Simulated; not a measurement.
The parent structure is GaN (space group Pnma, No. 62; a = 6.0645 Å, b = 3.2955 Å, c = 5.4089 Å).

Level of theory: plane-wave PAW DFT at the PBE level (unnamed code 420 eV), no spin-orbit coupling.

Its conduction minimum is a single valley at Γ with mass 0.19 mₑ.

One thing is altered: electron doping at 2.0×10^21 cm⁻³ (0.216 per cell), with a uniform compensating background at fixed cell and a 300 K Fermi–Dirac width.

**Question.** Where would a parabolic band put the Fermi level, and where does the calculation put it?

**Answer.** k_F = (3π²n)^(1/3) = 0.390 Å⁻¹, so ħ²k_F²/2m is about 3 eV above the band edge at zero temperature. The calculation gives 1.60 eV (to 0.05 eV): the band is strongly non-parabolic or higher valleys fill at this density.

Charged cell with a jellium background: band edges are those of the host's band count, and energies are not comparable with the neutral cell. Effective masses come from finite differences of ±0.01 Å⁻¹. No symmetry-breaking start was tried, so stability is untested. This is a hypothetical structure of GaN, which is wurtzite at ambient pressure.
